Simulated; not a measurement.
Step 1 of the relaxation of Mo vacancy + Re on the Mo site in bcc Mo, charge 0: positions (Å) and forces (eV/Å). All values below come from PBE, PAW (plane waves to 420 eV). 4×4×4 shifted k-points, no spin polarisation. The relaxation began from host sites. No random moves were made, so the site's symmetry is held.

```
53
Lattice="9.4826 0.0000 0.0000 0.0000 9.4826 0.0000 0.0000 0.0000 9.4826" Properties=species:S:1:pos:R:3:forces:R:3 pbc="T T T"
Re     1.5804     1.5804     1.5804    0.0473    0.0473    0.0473
Mo     0.0000     0.0000     3.1609    0.0756    0.0756   -0.5358
Mo     1.5804     1.5804     4.7413    0.0272    0.0272   -0.0500
Mo     0.0000     0.0000     6.3218   -0.0011   -0.0011    0.3799
Mo     1.5804     1.5804     7.9022   -0.1212   -0.1212    0.2150
Mo     0.0000     3.1609     0.0000    0.0756   -0.5358    0.0756
Mo     1.5804     4.7413     1.5804    0.0272   -0.0500    0.0272
Mo     0.0000     3.1609     3.1609    0.0128   -0.1034   -0.1034
Mo     1.5804     4.7413     4.7413   -0.1271   -0.0055   -0.0055
Mo     0.0000     3.1609     6.3218   -0.0018   -0.0568    0.0475
Mo     1.5804     4.7413     7.9022    0.0243   -0.0123   -0.0051
Mo     0.0000     6.3218     0.0000   -0.0011    0.3799   -0.0011
Mo     1.5804     7.9022     1.5804   -0.1212    0.2150   -0.1212
Mo     0.0000     6.3218     3.1609   -0.0018    0.0475   -0.0568
Mo     1.5804     7.9022     4.7413    0.0243   -0.0051   -0.0123
Mo     0.0000     6.3218     6.3218   -0.0315    0.0430    0.0430
Mo     1.5804     7.9022     7.9022   -0.0676    0.1067    0.1067
Mo     3.1609     0.0000     0.0000   -0.5358    0.0756    0.0756
Mo     4.7413     1.5804     1.5804   -0.0500    0.0272    0.0272
Mo     3.1609     0.0000     3.1609   -0.1034    0.0128   -0.1034
Mo     4.7413     1.5804     4.7413   -0.0055   -0.1271   -0.0055
Mo     3.1609     0.0000     6.3218   -0.0568   -0.0018    0.0475
Mo     4.7413     1.5804     7.9022   -0.0123    0.0243   -0.0051
Mo     3.1609     3.1609     0.0000   -0.1034   -0.1034    0.0128
Mo     4.7413     4.7413     1.5804   -0.0055   -0.0055   -0.1271
Mo     3.1609     3.1609     3.1609   -0.1965   -0.1965   -0.1965
Mo     4.7413     4.7413     4.7413    0.0568    0.0568    0.0568
Mo     3.1609     3.1609     6.3218   -0.0875   -0.0875    0.0618
Mo     4.7413     4.7413     7.9022    0.0358    0.0358    0.1224
Mo     3.1609     6.3218     0.0000   -0.0568    0.0475   -0.0018
Mo     4.7413     7.9022     1.5804   -0.0123   -0.0051    0.0243
Mo     3.1609     6.3218     3.1609   -0.0875    0.0618   -0.0875
Mo     4.7413     7.9022     4.7413    0.0358    0.1224    0.0358
Mo     3.1609     6.3218     6.3218   -0.0743    0.0695    0.0695
Mo     4.7413     7.9022     7.9022    0.0374   -0.0425   -0.0425
Mo     6.3218     0.0000     0.0000    0.3799   -0.0011   -0.0011
Mo     7.9022     1.5804     1.5804    0.2150   -0.1212   -0.1212
Mo     6.3218     0.0000     3.1609    0.0475   -0.0018   -0.0568
Mo     7.9022     1.5804     4.7413   -0.0051    0.0243   -0.0123
Mo     6.3218     0.0000     6.3218    0.0430   -0.0315    0.0430
Mo     7.9022     1.5804     7.9022    0.1067   -0.0676    0.1067
Mo     6.3218     3.1609     0.0000    0.0475   -0.0568   -0.0018
Mo     7.9022     4.7413     1.5804   -0.0051   -0.0123    0.0243
Mo     6.3218     3.1609     3.1609    0.0618   -0.0875   -0.0875
Mo     7.9022     4.7413     4.7413    0.1224    0.0358    0.0358
Mo     6.3218     3.1609     6.3218    0.0695   -0.0743    0.0695
Mo     7.9022     4.7413     7.9022   -0.0425    0.0374   -0.0425
Mo     6.3218     6.3218     0.0000    0.0430    0.0430   -0.0315
Mo     7.9022     7.9022     1.5804    0.1067    0.1067   -0.0676
Mo     6.3218     6.3218     3.1609    0.0695    0.0695   -0.0743
Mo     7.9022     7.9022     4.7413   -0.0425   -0.0425    0.0374
Mo     6.3218     6.3218     6.3218    0.0528    0.0528    0.0528
Mo     7.9022     7.9022     7.9022    0.1120    0.1120    0.1120
```

The cell's energy here lies 0.080 eV above the relaxed end, reached after 5 steps.
